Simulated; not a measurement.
Start from HgTe in the zinc blende structure (space group F-43m, No. 216; a = 6.573 Å). Axes: x, y, z lie along the cube axes.

All numbers come from r2SCAN (PAW; 500 eV plane waves; no SOC).

Free-standing slabs (2 atom(s) a layer) normal to [110] with 15 Å of vacuum; in-plane cell held at bulk.

One change was made to it. Results:

```json
[
 {"quantity": "shortest interatomic distance", "base": "2.846 Å", "after": "2.770 Å"},
 {"quantity": "gap character", "base": "–", "after": "direct at Γ"},
 {"quantity": "band gap", "base": "zero", "after": "0.61 eV"}
]
```

Q: Which change produced these results?
A) 6 layers
B) 2 layers
C) 1 layer
D) 4 layers

A: A, 6 layers. For comparison, the band gap in the other runs: 1 layer gives 1.48 eV; 2 layers gives 1.55 eV; 4 layers gives 0.98 eV.

With Hg and Te present, leaving out spin-orbit coupling can change the band edges. Stability against distortions was not tested. All final runs are without spin polarisation. The zero or small gap of HgTe can change with the level of theory. Labels are those of the standard path for the cell's own space group.
